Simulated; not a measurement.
## By hand: surface energy of the Pt(100) slab, the mean of its two faces

Subject: the surface energy of the Pt(100) slab, the mean of its two faces. Reaction: 7 Pt (fcc) → cell A.

A: a slab of Pt (fcc, Fm-3m) cut along (100), 7 atoms, square cell of 2.81 Å (7.9 Å²), symmetry P4/mmm, 11.8 Å thick under 16 Å of vacuum, in-plane vectors held at the crystal's; planes from bottom to top: Pt × 7; all atoms within 0.5 Å of the crystal's sites, so no reconstruction; spin state with PBE: run without spin.

Setting: static, neutral cells (PAW) whose structures rest at the PBE level. The program runs with its PAW set soft_1. Other levels take these structures. The lattices are those relaxed with PBE, so at other levels the solids can be strained, which adds to the spread. A dispersion term (D3(BJ), or D4 for r2SCAN) was computed beside these levels and is taken off wherever the name lacks it. Spin-orbit coupling is left out.

Total energies of the cells in eV, at zero smearing width. They compare only within one column; the weights balance every element.

| cell | atoms | weight | PBE | PBE+D3(BJ) |
|---|---|---|---|---|
| A: Pt(100) slab | 7 | +1 | -87671.11414 | -87675.48566 |
| Pt (fcc) | 1 | −7 | -12524.70958 | -12525.45882 |

PBE: (-87671.11414) − 7 × (-12524.70958) = 1.8530 eV; dividing by 2 × 7.888 Å² and converting at 16.022 J/m² per eV/Å² gives 1.88 J/m².

PBE+D3(BJ): (-87675.48566) − 7 × (-12525.45882) = 2.7261 eV; dividing by 2 × 7.888 Å² and converting at 16.022 J/m² per eV/Å² gives 2.77 J/m².
